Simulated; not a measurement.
What pressure 5 GPa does to Nb3Al

Base system: Nb₃Al in the A15 (Cr3Si type) structure (space group Pm-3n, No. 223; a = 5.143 Å; a cell from a computed database, its experimental status unchecked).

One thing is altered: a hydrostatic pressure of 5 GPa.

Method: PBEsol, PAW, 420 eV (without spin-orbit coupling). Settings: 9×9×9 k-points, 0.05 eV Fermi–Dirac smearing.

```csv
quantity,base,changed,shift
density,7.46 g/cm³,7.67 g/cm³,+0.21 g/cm³
shortest interatomic distance,2.572 Å,2.548 Å,-0.024 Å
enthalpy H = E + PV relative to the base's energy,–,+0.52 eV/atom,–
band gap,zero,zero,–
```

Final structure:

```yaml
crystal:
  lattice:
    - [5.09618, 0.00000, 0.00000]
    - [0.00000, 5.09618, 0.00000]
    - [0.00000, 0.00000, 5.09618]
  atoms:
    - { symbol: Al, position: [0.00000, 0.00000, 0.00000] }
    - { symbol: Al, position: [0.50000, 0.50000, 0.50000] }
    - { symbol: Nb, position: [0.25000, 0.00000, 0.50000] }
    - { symbol: Nb, position: [0.75000, 0.00000, 0.50000] }
    - { symbol: Nb, position: [0.50000, 0.75000, 0.00000] }
    - { symbol: Nb, position: [0.50000, 0.25000, 0.00000] }
    - { symbol: Nb, position: [0.00000, 0.50000, 0.75000] }
    - { symbol: Nb, position: [0.00000, 0.50000, 0.25000] }
```

Load acts through the strain it causes; cell and atoms are relaxed under it. Stability against distortions was not tested. No other phases were tried under pressure. The final runs are not spin-polarised. A15 Nb3Al is known as a non-magnetic metal, superconducting at low temperature.
